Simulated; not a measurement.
Start from MoSe2 in the 2H-MoS2 type structure (space group P6_3/mmc, No. 194; a = 3.3049 Å, c = 13.0914 Å; layered, stacked along the Cartesian z axis). Axes: x lies along a and z along c of the hexagonal cell.

Method: r2SCAN+rVV10/PAW, spin-orbit coupling left out, earlier PAW set.

Strains are applied to the cell and any free atomic positions relax; under biaxial strain the out-of-plane vector relaxes too.

One change was made to it. Results:

```tsv
quantity	base	after
band gap	0.98 eV	0.86 eV
pressure (mean of the normal stresses, compression positive)	0.00 GPa	6.66 GPa
smallest direct gap	1.49 eV	1.77 eV
```

### Question
Name the change that was made.
A. isotropic strain −2.71 %
B. biaxial strain +4.55 %, plane normal [001], relaxed out of plane
C. isotropic strain −2.91 %
D. biaxial strain +1.12 %, plane normal [001], relaxed out of plane

### Answer
C, isotropic strain −2.91 %. For comparison, the pressure in the other runs: biaxial strain +4.55 %, plane normal [001], relaxed out of plane gives -5.88 GPa; isotropic strain −2.71 % gives 6.10 GPa; biaxial strain +1.12 %, plane normal [001], relaxed out of plane gives -1.62 GPa.

Semilocal Kohn–Sham gaps tend to fall short of experiment. Stability against distortions was not tested.
